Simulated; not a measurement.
Step 5 of a relaxation of a melt-quenched model of amorphous Ta18O49 on bcc Ta (110). It is a model cell: composition and starting density were chosen by hand.

```xyz
115
Lattice="9.9571 0.0000 0.0000 0.0000 9.3876 0.0000 0.0000 0.0000 19.8078" Properties=species:S:1:pos:R:3 pbc="T T T"
Ta     1.7589     9.0889     0.1984
Ta    10.0111     2.1275    19.5963
Ta     1.7351     4.5630     0.3352
Ta    -0.0462     6.9306     0.3628
Ta     5.0062     9.2087     0.3519
Ta     3.2869     2.1350     0.3535
Ta     4.9134     4.4835     0.3977
Ta     3.4377     6.8455     0.4123
Ta     8.1629     9.1995     0.2141
Ta     6.6287     2.2659     0.2361
Ta     8.3128     4.6097     0.1882
Ta     6.6504     6.8087     0.2591
Ta     9.9570     9.2524     2.5025
Ta     1.6188     2.2130     2.5722
Ta     9.9434     4.5819     2.5820
Ta     1.6532     6.9046     2.6350
Ta     3.3239     9.2506     2.6272
Ta     5.0058     2.2025     2.6292
Ta     3.3384     4.5533     2.7072
Ta     5.0169     6.9042     2.7324
Ta     6.6582     9.2602     2.6425
Ta     8.3063     2.2225     2.4721
Ta     6.6671     4.5701     2.6139
Ta     8.2913     6.9127     2.6817
Ta     1.6447     9.2568     4.8604
Ta     9.8938     2.2547     4.8136
Ta     1.6345     4.6075     4.9919
Ta     9.9264     6.9399     4.9958
Ta     4.9457     9.2811     5.0191
Ta     3.3322     2.2428     4.9363
Ta     4.9775     4.6086     4.9966
Ta     3.2994     6.9411     5.0365
Ta     8.2751     9.2886     4.8998
Ta     6.6461     2.2572     4.9073
Ta     8.2705     4.6075     4.9252
Ta     6.6328     6.9516     5.1108
Ta     9.9684     9.3786     7.1273
Ta     1.6061     2.2558     7.0833
Ta     9.8403     4.5915     7.3778
Ta     1.5452     6.8209     7.2422
Ta     3.1582     9.2772     7.4123
Ta     5.0376     2.2646     7.2848
Ta     3.2723     4.5828     7.3488
Ta     4.8765     7.0124     7.5090
Ta     6.6377     9.2862     7.2833
Ta     8.2559     2.2236     7.3087
Ta     6.6631     4.6594     7.2752
Ta     8.3383     7.1262     7.8041
Ta     9.6472     8.7434    17.4322
Ta     4.9819     1.1051    16.8487
Ta     0.4302     2.3082     9.5507
Ta     0.6670     5.5366    17.5794
Ta     5.4843     5.2078     9.9467
Ta     7.5505     5.6616    16.4684
Ta     8.4100     5.9317    12.3149
Ta     5.9831     1.0692    12.3770
Ta     0.8045     1.2821    15.3109
Ta     4.1155     7.0184    17.2680
Ta     8.1895     2.6915    16.4821
Ta     7.9051     0.3038     9.7966
Ta     1.8266     4.9256    10.1160
Ta     7.7241     8.0675    14.4144
Ta     0.7696     8.5608     9.5745
Ta     4.6898     8.9996     9.7723
Ta     3.0255     4.1520    15.4228
Ta     3.0027     2.2296    12.4885
O      9.5828     1.4043    17.1943
O      9.0762     2.2405    14.8529
O      1.7353     2.7237    15.9355
O      6.4163     9.3578    13.8935
O      2.8811     3.8822    13.5886
O      5.0424     1.5077    18.7203
O      4.9517     2.5584    12.9471
O      6.5776     8.5406    18.8516
O      3.7176     4.8892    10.6865
O      6.8069     1.2469    16.4715
O      4.0718     0.7594    11.5835
O      8.4458     2.2505     9.3433
O      4.8681     7.0663     9.6564
O      4.3766     8.7813    16.3523
O      5.5666     3.6041     8.8690
O      2.5778     6.1914    17.8664
O      9.2017     6.8732    16.8312
O      7.3842     5.6274    18.3232
O      2.2902     3.3399     8.7646
O      4.2917     5.6251    15.9215
O      4.2329     2.5534    15.9936
O      1.6154     5.3137    15.7824
O      1.4102     6.7289     9.9537
O      1.8000     2.8855    11.1756
O      1.8545     1.4332    18.8756
O      3.5334     8.4408    18.8322
O      4.1408     1.2383     8.7363
O      6.6838     7.3162    15.8878
O      9.9862     4.3088     9.3989
O      2.7362     8.8581     9.5758
O      0.1070     0.6713    10.6709
O      7.4572     1.7315    11.5871
O      1.3953     9.2502    16.3897
O      6.7738     3.9548    16.0433
O      0.0807     5.2881    11.8633
O      8.3724     7.8319    12.5845
O      6.2993     9.0356    10.9466
O      6.8495     5.2973    11.4092
O      9.0843     8.9836    15.2452
O      8.0262     5.9466    14.2263
O      8.0610     2.8870    18.5979
O      7.1315     5.8933     8.8769
O      0.9457     7.8010    18.5092
O      3.3874     3.8365    19.0052
O      9.1581     4.4525    16.5526
O      8.7518     7.8592     9.8541
O      4.9973     6.2043    18.8112
O      0.6969     3.8295    18.4552
O      1.9259     1.2134    13.6585
```

Calculation: PBE, scalar-relativistic without spin-orbit coupling (plane waves to 420 eV, PAW). Sampling: a 2×2×1 Γ-centred mesh; Fermi-Dirac width 0.1 eV; no spin polarisation.

Problem. What forces act on the atoms?

Solution. 
```
atom     Fx     Fy     Fz
----  -----  -----  -----
Ta1   -0.08   0.18   0.21
Ta2   -0.07   0.03  -0.07
Ta3    0.01   0.00   0.05
Ta4   -0.09  -0.06  -0.04
Ta5    0.08   0.07   0.08
Ta6   -0.01   0.04  -0.01
Ta7    0.07   0.08  -0.01
Ta8   -0.14   0.02   0.18
Ta9    0.03   0.04  -0.01
Ta10   0.19   0.06   0.22
Ta11   0.05  -0.01  -0.08
Ta12   0.17   0.03  -0.01
Ta13  -0.06  -0.06  -0.01
Ta14   0.01   0.04   0.01
Ta15   0.01   0.04  -0.02
Ta16  -0.02  -0.01   0.01
Ta17   0.02   0.03  -0.02
Ta18   0.07  -0.03   0.06
Ta19  -0.02  -0.01   0.00
Ta20   0.02   0.00  -0.01
Ta21   0.04   0.00   0.02
Ta22   0.05   0.01   0.07
Ta23   0.00   0.00   0.01
Ta24   0.00   0.01   0.05
Ta25   0.01  -0.01   0.03
Ta26   0.02  -0.05  -0.07
Ta27   0.04   0.04   0.02
Ta28  -0.05   0.00  -0.11
Ta29   0.01  -0.01   0.00
Ta30   0.01  -0.02  -0.01
Ta31   0.02   0.03   0.01
Ta32  -0.04  -0.03  -0.02
Ta33   0.02   0.02   0.01
Ta34  -0.04   0.01  -0.04
Ta35   0.00   0.01  -0.03
Ta36  -0.04  -0.07  -0.11
Ta37   0.03   0.10  -0.06
Ta38   0.02  -0.05  -0.07
Ta39   0.06  -0.03  -0.01
Ta40  -0.01   0.00   0.38
Ta41  -0.02  -0.06  -0.05
Ta42   0.08  -0.24   0.13
Ta43   0.12  -0.01  -0.05
Ta44  -0.02  -0.02   0.00
Ta45   0.01   0.11   0.02
Ta46   0.01   0.03   0.00
Ta47   0.00  -0.11   0.00
Ta48  -0.02   0.01   0.03
Ta49  -0.06   0.09  -0.05
Ta50   0.52   0.16   0.24
Ta51  -0.01   0.08   0.18
Ta52  -0.09   0.30   0.03
Ta53  -0.04   0.02   0.01
Ta54   0.01   0.12  -0.26
Ta55   0.00   0.10  -0.10
Ta56  -0.06  -0.05   0.12
Ta57  -0.23  -0.11  -0.20
Ta58   0.40   0.06  -0.32
Ta59  -0.08  -0.07  -0.01
Ta60  -0.04   0.14  -0.18
Ta61   0.25  -0.29  -0.36
Ta62  -0.04   0.07   0.01
Ta63   0.06  -0.15   0.28
Ta64   0.01   0.18  -0.04
Ta65   0.10   0.13   0.10
Ta66   0.02   0.09  -0.10
O67    0.04  -0.06   0.13
O68    0.06  -0.01  -0.01
O69    0.18   0.19   0.08
O70    0.01  -0.04  -0.01
O71    0.02   0.03   0.11
O72   -0.26  -0.09  -0.40
O73   -0.08   0.06   0.11
O74   -0.08  -0.08   0.05
O75   -0.08   0.00   0.22
O76   -0.14   0.10   0.00
O77    0.05   0.00  -0.20
O78   -0.07  -0.05   0.02
O79   -0.02  -0.01  -0.02
O80   -0.15  -0.22  -0.07
O81   -0.06   0.00  -0.04
O82   -0.31  -0.22   0.20
O83    0.02   0.01   0.09
O84   -0.08   0.01   0.13
O85   -0.10   0.05   0.10
O86   -0.16  -0.09   0.06
O87   -0.08   0.23  -0.03
O88    0.02  -0.06  -0.06
O89   -0.10   0.08  -0.40
O90    0.01   0.00  -0.01
O91   -0.01  -0.01  -0.04
O92    0.11  -0.14  -0.21
O93   -0.14   0.10  -0.09
O94   -0.03  -0.01   0.00
O95    0.03   0.07   0.05
O96   -0.14  -0.09  -0.04
O97    0.07  -0.02  -0.02
O98    0.10   0.09  -0.09
O99    0.05  -0.12   0.04
O100  -0.12  -0.02   0.01
O101  -0.23   0.15   0.14
O102   0.02  -0.11   0.06
O103  -0.01  -0.20   0.09
O104   0.14   0.00   0.13
O105  -0.02  -0.03   0.05
O106   0.05   0.08  -0.09
O107   0.02   0.00   0.04
O108   0.02   0.01  -0.09
O109  -0.05  -0.23  -0.11
O110   0.05  -0.05   0.02
O111  -0.08  -0.17   0.00
O112   0.12  -0.07   0.05
O113   0.07  -0.06  -0.06
O114   0.03  -0.01   0.09
O115   0.00  -0.07   0.00
```
(forces in eV/Å)
